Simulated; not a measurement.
An input (PBE/PAW, no spin-orbit coupling):

Input:
```yaml
crystal:
  lattice:
    - [0, 3.108876778, 2.9823454931]
    - [3.108876778, 0, 2.9823454931]
    - [3.108876778, 3.108876778, 0]
  atoms:
    - { symbol: Se, position: [0, 0, 0] }
    - { symbol: Pb, position: [0.5, 0.5, 0.5] }
basis: { ecutwfc: 420, ecutrho_ratio: 4, xc_grid: 2, fft_grid_basis: typed }
kpoints: { mp_grid: { grid: [9, 9, 9] } }
hamiltonian:
  xc: pbe
  dispersion: none
  pseudopotentials: { kind: paw }
scf: { occupations: { method: fermi_dirac, width: 0.05 }, convergence: { dr2_threshold: 0.0000000002 } }
relax: { f_tol: 0.005, max_steps: 50 }
output: { forces: true, stress: true }
checkpoint: { write: state.ck, write_every: 1000 }
```

Problem. Which symmetry and how many k-points will the program report, and about how many plane waves at Γ?

Solution. Space group I4/mmm (ITA 139) with 16 operations, k-points 75 of 729, and 1137 plane waves at Γ.

Problem. And the final pressure?

Solution. 2.38 GPa (compression positive).

The cells carry an imposed strain or load. No phonon test of stability was made. The cell was made from PbSe in the rock salt structure (space group Fm-3m, No. 225) by this change: uniaxial strain ε_zz = −4.07 %.
